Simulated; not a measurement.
We look at the surface energy of the NbC(100) slab, the mean of its two faces. Reaction: 4 NbC (rock salt) → cell A.

Cell A: a slab of NbC (rock salt, Fm-3m) cut along (100), 8 atoms, oblique cell of 3.17 × 4.49 Å (10.1 Å²), symmetry P4/nmm within 0.02 Å, 6.8 Å thick under 16 Å of vacuum, in-plane vectors held at the crystal's; planes from bottom to top: NbC × 4; all atoms within 0.5 Å of the crystal's sites, in a cell too small to show a reconstruction; spin state with PBE: run without spin, k-point mesh 13×9×1.
```
CELL_PARAMETERS angstrom
      3.17149     0.00000     0.00000
     -3.17149     3.17149     0.00000
      0.00000     0.00000    22.72774
ATOMIC_POSITIONS crystal
  C  0.00000 0.00000 0.35059
  C  0.00000 0.50000 0.44851
  C  0.00000 0.00000 0.55149
  C  0.00000 0.50000 0.64941
  Nb 0.00000 0.00000 0.45355
  Nb 0.00000 0.50000 0.35832
  Nb 0.00000 0.00000 0.64168
  Nb 0.00000 0.50000 0.54645
```

Reference: NbC (rock salt, Fm-3m), 2 atoms in the cell, the relaxed perfect crystal repeated, atoms not moved again; spin state with PBE: run without spin, k-point mesh 13×9×13 on the run's own vectors.

All numbers come from an electronic-structure code, plane waves with PAW, its PAW set soft_1, cutoff 420 eV. The structures are at rest with PBE, within the held lattices. Neutral cells; Fermi-Dirac smearing of at most 0.05 eV in the solids, energies taken to zero width. A dispersion term (D3(BJ), or D4 for r2SCAN) was computed beside these levels and is taken off wherever the name lacks it. Nuclei at rest; no vibrational terms. The structures are the rest points that the relaxations reached, not proven lowest. No correction for cell size.

Q: Give the value at the level PBE.

A: 1.42 J/m², for 4 NbC (rock salt) → cell A.
